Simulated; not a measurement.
Consider O vacancy in spinel ZnGa2O4, charge state +2. Computed with PBE, PAW (plane waves to 420 eV).

56-site cell at the relaxed PBE lattice, the Γ point alone, smearing 0.01 eV, spin-restricted, no finite-size correction. Static, classical nuclei. The charge state is imposed; whether it is stable for some Fermi level was not computed. Forms of the defect that were not tried may lie lower.

Barriers: single points on a 2×2×2 k-point mesh shifted by half a step at the bands' geometries (they differ from the bands' own by up to 0.06 eV, and are uncertain by about as much).

A. one O atom jumps into the vacancy from a nearby O site; the atom moves 2.90 Å along (-0.24, 0.02, 0.24) of the unit cell; the moving atom starts with neighbours Ga at 1.99, 2 Ga at 2.03; Zn at 1.99 Å and ends with Ga at 1.99, 2 Ga at 2.03; Zn at 1.99 Å; saddle order not checked, on a symmetry element.
B. one O atom jumps into the vacancy from a nearby O site; the atom moves 2.54 Å along (0.21, -0.21, 0.00) of the unit cell; the moving atom starts with neighbours 2 Ga at 1.96, Ga at 2.06; Zn at 2.08 Å and ends with 2 Ga at 1.96, Ga at 2.06; Zn at 2.08 Å; saddle order not checked, on a symmetry element.
C. one O atom jumps into the vacancy from a nearby O site; the atom moves 3.30 Å along (-0.28, 0.00, -0.28) of the unit cell; the moving atom starts with neighbours 2 Ga at 2.01, Ga at 2.02; Zn at 1.90 Å and ends with 2 Ga at 2.01, Ga at 2.02; Zn at 1.90 Å; saddle order not checked, on a symmetry element.

A band can be held on a symmetry element, so unchecked saddle points there may be too high.

Question: Order them by forward barrier (lowest first) at the level PBE, PAW.

Answer: A (1.15 eV), B (1.56 eV), C (2.55 eV)
